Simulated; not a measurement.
Base system: HgTe in the zinc blende structure (space group F-43m, No. 216; a = 6.5098 Å). Axes: x, y, z lie along the cube axes.

Method: PBEsol, PAW, cutoff 420 eV, no spin-orbit coupling.

For the base:

| Item | Result |
|---|---|
| Volume per atom | 34.48 Å³ |

Perturbation: biaxial strain +1.00 %, plane normal [001], relaxed out of plane (Cartesian); in-plane vectors clamped, the third vector and the atoms free.

Q: What happens to the energy relative to the base?

A: The energy goes up by 0.8 meV/atom.

Q: Predict the new volume per atom.

A: The volume per atom grows by 0.20 Å³ to 34.68 Å³.

No phonon test of stability was made. The final runs are not spin-polarised.
